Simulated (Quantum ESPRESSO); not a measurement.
## Worked example: self-consistent single point of NbGaCu (Amm2, 12 atoms in the cell) in Quantum ESPRESSO

Level of theory: LDA (PZ), GBRV 1.5 ultrasoft (LDA) pseudopotentials (plane waves; Quantum ESPRESSO).

The input file:

```fortran
&CONTROL
 calculation = 'scf',
 prefix = 'scf',
 outdir = './tmp/',
 pseudo_dir = './',
 tprnfor = .true.,
 tstress = .true.,
/
&SYSTEM
 ibrav = 0,
 nat = 12,
 ntyp = 3,
 ecutwfc = 50,
 ecutrho = 400,
 occupations = 'smearing',
 smearing = 'methfessel-paxton',
 degauss = 0.0073499,
/
&ELECTRONS
 conv_thr = 1.0d-10,
/
ATOMIC_SPECIES
Nb    92.9064  nb_lda_v1.uspp.F.UPF
Ga    69.7230  ga_lda_v1.4.uspp.F.UPF
Cu    63.5460  cu_lda_v1.2.uspp.F.UPF
CELL_PARAMETERS {angstrom}
   7.928290000     0.000000000     0.000000000
   0.000000000     2.523675000     4.383235000
   0.000000000    -2.523675000     4.383235000
ATOMIC_POSITIONS {crystal}
Nb    0.818210000    0.666210000    0.666210000
Nb    0.181790000    0.666210000    0.666210000
Nb    0.685140000    0.334450000    0.334450000
Nb    0.314860000    0.334450000    0.334450000
Ga    0.000000000    0.171150000    0.171150000
Ga    0.500000000    0.829880000    0.341480000
Ga    0.500000000    0.341480000    0.829880000
Ga    0.500000000    0.829060000    0.829060000
Cu    0.751220000    0.999070000    0.999070000
Cu    0.248780000    0.999070000    0.999070000
Cu    0.000000000    0.170040000    0.658780000
Cu    0.000000000    0.658780000    0.170040000
K_POINTS {automatic}
3 4 4  0 0 0
```

Log, with long lists cut:

```
     Message from routine setup:
     using ibrav=0 with symmetry is DISCOURAGED, use correct ibrav instead
     G-vector sticks info
     --------------------
     sticks:   dense  smooth     PW     G-vecs:    dense   smooth      PW
     Sum        4563    2273    663               160017    56535    8783

     bravais-lattice index     =            0
     lattice parameter (alat)  =      14.9823  a.u.
     unit-cell volume          =    1183.6800 (a.u.)^3
     number of atoms/cell      =           12
     number of atomic types    =            3
     number of electrons       =       204.00
     number of Kohn-Sham states=          122
     kinetic-energy cutoff     =      50.0000  Ry
     charge density cutoff     =     400.0000  Ry
     scf convergence threshold =      1.0E-10
     mixing beta               =       0.7000
     number of iterations used =            8  plain     mixing
     Exchange-correlation= SLA  PZ   NOGX NOGC
                           (   1   1   0   0   0   0   0)

     crystal axes: (cart. coord. in units of alat)
               a(1) = (   1.000000   0.000000   0.000000 )
               a(2) = (   0.000000   0.318313   0.552860 )
               a(3) = (   0.000000  -0.318313   0.552860 )

     reciprocal axes: (cart. coord. in units 2 pi/alat)
               b(1) = (  1.000000  0.000000 -0.000000 )
               b(2) = ( -0.000000  1.570783  0.904388 )
               b(3) = (  0.000000 -1.570783  0.904388 )

     ./nb_lda_v1.uspp.F.UPF
     Pseudo is Ultrasoft + core correction, Zval = 13.0
     Using radial grid of  887 points,  6 beta functions with:
     Q(r) pseudized with  6 coefficients,  rinner =    1.000   1.000   1.000
                                                       1.000   1.000

     ./ga_lda_v1.4.uspp.F.UPF
     Pseudo is Ultrasoft + core correction, Zval = 19.0
     Using radial grid of  871 points,  6 beta functions with:
     Q(r) pseudized with  8 coefficients,  rinner =    1.250   1.250   1.250
                                                       1.250   1.250

     ./cu_lda_v1.2.uspp.F.UPF
     Pseudo is Ultrasoft + core correction, Zval = 19.0
     Using radial grid of  867 points,  6 beta functions with:
     Q(r) pseudized with  8 coefficients,  rinner =    1.150   1.150   1.150
                                                       1.150   1.150

     atomic species   valence    mass     pseudopotential
     Nb               13.00    92.90640     Nb( 1.00)
     Ga               19.00    69.72300     Ga( 1.00)
     Cu               19.00    63.54600     Cu( 1.00)

      4 Sym. Ops. (no inversion) found

   Cartesian axes

     site n.     atom                  positions (alat units)
         1        Nb     tau(   1) = (   0.8182100   0.0000000   0.7366418  )
         2        Nb     tau(   2) = (   0.1817900   0.0000000   0.7366418  )
         3        Nb     tau(   3) = (   0.6851400   0.0000000   0.3698081  )
         4        Nb     tau(   4) = (   0.3148600   0.0000000   0.3698081  )
         5        Ga     tau(   5) = (   0.0000000   0.0000000   0.1892440  )
         6        Ga     tau(   6) = (   0.5000000   0.1554639   0.6475982  )
         7        Ga     tau(   7) = (   0.5000000  -0.1554639   0.6475982  )
         8        Ga     tau(   8) = (   0.5000000   0.0000000   0.9167083  )
         9        Cu     tau(   9) = (   0.7512200   0.0000000   1.1046918  )
        10        Cu     tau(  10) = (   0.2487800   0.0000000   1.1046918  )
        11        Cu     tau(  11) = (   0.0000000  -0.1555721   0.4582215  )
        12        Cu     tau(  12) = (   0.0000000   0.1555721   0.4582215  )

     number of k points=    14  Methfessel-Paxton smearing, width (Ry)=  0.0073
                       cart. coord. in units 2pi/alat
        k(    1) = (   0.0000000   0.0000000   0.0000000), wk =   0.0416667
        k(    2) = (   0.0000000  -0.3926957   0.2260970), wk =   0.1666667
        k(    3) = (   0.0000000   0.7853913  -0.4521940), wk =   0.0833333
   [... 11 lines left out ...]

     Dense  grid:   160017 G-vectors     FFT dimensions: (  96,  64,  64)

     Smooth grid:    56535 G-vectors     FFT dimensions: (  72,  45,  45)

     Initial potential from superposition of free atoms

     starting charge     195.9914, renormalised to     204.0000

     Self-consistent Calculation

     iteration #  1     ecut=    50.00 Ry     beta= 0.70
     Davidson diagonalization with overlap
     ethr =  1.00E-02,  avg # of iterations =  2.1

     total energy              =   -3732.19671238 Ry
     estimated scf accuracy    <      24.84499124 Ry

     iteration #  2     ecut=    50.00 Ry     beta= 0.70
     Davidson diagonalization with overlap
     ethr =  1.00E-02,  avg # of iterations =  3.2

     total energy              =   -3734.62002816 Ry
     estimated scf accuracy    <      53.93953550 Ry

     iteration #  3     ecut=    50.00 Ry     beta= 0.70
     Davidson diagonalization with overlap
     ethr =  1.00E-02,  avg # of iterations =  3.8

     total energy              =   -3739.09793176 Ry
     estimated scf accuracy    <      83.17884499 Ry

   [... 15 blocks of this kind left out ...]

     iteration # 19     ecut=    50.00 Ry     beta= 0.70
     Davidson diagonalization with overlap
     ethr =  2.50E-13,  avg # of iterations =  2.4

     total energy              =   -3746.67259048 Ry
     estimated scf accuracy    <          2.1E-10 Ry

     iteration # 20     ecut=    50.00 Ry     beta= 0.70
     Davidson diagonalization with overlap
     ethr =  1.02E-13,  avg # of iterations =  2.0

     End of self-consistent calculation

          k = 0.0000 0.0000 0.0000 (  7033 PWs)   bands (ev):

   -95.6741 -95.6740 -95.4056 -95.3995 -77.5620 -77.5378 -77.5366 -77.4838
   -77.4834 -77.4746 -77.4461 -77.4439 -77.4429 -77.0140 -76.9845 -76.9719
   -53.5748 -53.5748 -53.4748 -53.4745 -53.4591 -53.4581 -53.2811 -53.2536
   [... 13 lines left out ...]

          k = 0.0000-0.3927 0.2261 (  7073 PWs)   bands (ev):

   -95.6741 -95.6740 -95.4048 -95.4003 -77.5590 -77.5402 -77.5365 -77.4839
   -77.4830 -77.4757 -77.4460 -77.4442 -77.4430 -77.0139 -76.9846 -76.9719
   -53.5748 -53.5747 -53.4748 -53.4744 -53.4591 -53.4582 -53.2762 -53.2561
   [... 13 lines left out ...]

   [... 12 blocks of this kind left out ...]

     the Fermi energy is    16.3932 ev

!    total energy              =   -3746.67259048 Ry
     estimated scf accuracy    <          4.1E-12 Ry
     smearing contrib. (-TS)   =      -0.00023481 Ry
     internal energy E=F+TS    =   -3746.67235567 Ry

     The total energy is F=E-TS. E is the sum of the following terms:
     one-electron contribution =   -2605.90134409 Ry
     hartree contribution      =    1419.27380258 Ry
     xc contribution           =    -417.34268405 Ry
     ewald contribution        =   -2142.70213011 Ry

     convergence has been achieved in  20 iterations

     Forces acting on atoms (cartesian axes, Ry/au):

     atom    1 type  1   force =     0.01064762    0.00000000    0.00071274
     atom    2 type  1   force =    -0.01064762    0.00000000    0.00071274
     atom    3 type  1   force =     0.00394950   -0.00000000   -0.00081707
     atom    4 type  1   force =    -0.00394950    0.00000000   -0.00081707
     atom    5 type  2   force =     0.00000000    0.00000000    0.00038015
     atom    6 type  2   force =     0.00000000    0.00445527   -0.00044945
     atom    7 type  2   force =     0.00000000   -0.00445527   -0.00044945
     atom    8 type  2   force =     0.00000000    0.00000000    0.00403804
     atom    9 type  3   force =    -0.00027692    0.00000000   -0.00085047
     atom   10 type  3   force =     0.00027692    0.00000000   -0.00085047
     atom   11 type  3   force =     0.00000000   -0.00120126   -0.00080485
     atom   12 type  3   force =     0.00000000    0.00120126   -0.00080485

     Total force =     0.017962     Total SCF correction =     0.000010

          total   stress  (Ry/bohr**3)                   (kbar)     P=     -106.71
  -0.00078132   0.00000000   0.00000000         -114.94        0.00        0.00
   0.00000000  -0.00069399   0.00000000            0.00     -102.09        0.00
   0.00000000   0.00000000  -0.00070079            0.00        0.00     -103.09

   JOB DONE.
```

The run converged in 20 iterations.

The starting cell comes from a database of computed structures (which also holds hypothetical and non-ambient phases and stackings), without a prior relaxation at this level. Spin polarisation is off. With a pressure of about -11 GPa the cell is away from its equilibrium volume at this level.

Cost on one core of a shared machine: roughly 9 min.
